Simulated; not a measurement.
# SrVO3: non-magnetic

Take SrVO3 in the cubic perovskite structure (space group Pm-3m, No. 221; a = 3.858 Å) as the base.

Now apply this change: the non-magnetic state is imposed and the cell is relaxed again.

Calculations: PBE, scalar-relativistic without spin-orbit coupling. Γ-centred 12×12×12 mesh, Fermi–Dirac width 0.05 eV.

The volume per atom remains 11.48 Å³ and the lattice parameter a remains 3.858 Å. The space group (of the atoms, moments ignored) stays Pm-3m (No. 221) and the shortest interatomic distance stays 1.929 Å. The energy is nearly the same (to 0.01 eV) and the band gap is still zero.

Final structure:

```yaml
crystal:
  lattice:
    - [3.85763, 0.00000, 0.00000]
    - [0.00000, 3.85763, 0.00000]
    - [0.00000, 0.00000, 3.85763]
  atoms:
    - { symbol: Sr, position: [0.00000, 0.00000, 0.00000] }
    - { symbol: V, position: [0.50000, 0.50000, 0.50000] }
    - { symbol: O, position: [0.00000, 0.50000, 0.50000] }
    - { symbol: O, position: [0.50000, 0.50000, 0.00000] }
    - { symbol: O, position: [0.50000, 0.00000, 0.50000] }
```

Cost of the whole job for the changed cell (relaxation, final SCF and bands): about 40 core-seconds (a rough figure).

Stability against distortions was not tested. The moments seeded on the base were not kept, so the base was already non-magnetic and both runs describe the same state; the comparison gives no energy of magnetic ordering. No Hubbard U is applied, and correlation can decide whether such a compound is a metal. The final runs are not spin-polarised. An odd electron count without spin: SrVO3.
